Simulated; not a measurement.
H on the 1x1 (100) surface of cubic SrVO3 (cut with top plane O + Sr), one in a 2x2 cell, energies for each (59.6 Å²). Energies are against ½ H2(g), without zero-point or thermal terms; each row is named by its start. The relaxations kept the symmetry of the start, so H could move only along the surface normal: it could neither tilt over O nor slide to another site.

Calculation: PBE (plane waves to 420 eV, PAW).

Which site binds most strongly?
A. top Sr
B. hollow O-O-Sr-Sr over O at depth 2.0 Å
C. top O

C, top O. Adsorption energies: top O 0.04 eV; hollow O-O-Sr-Sr over O at depth 2.0 Å 0.86 eV; top Sr 1.14 eV.
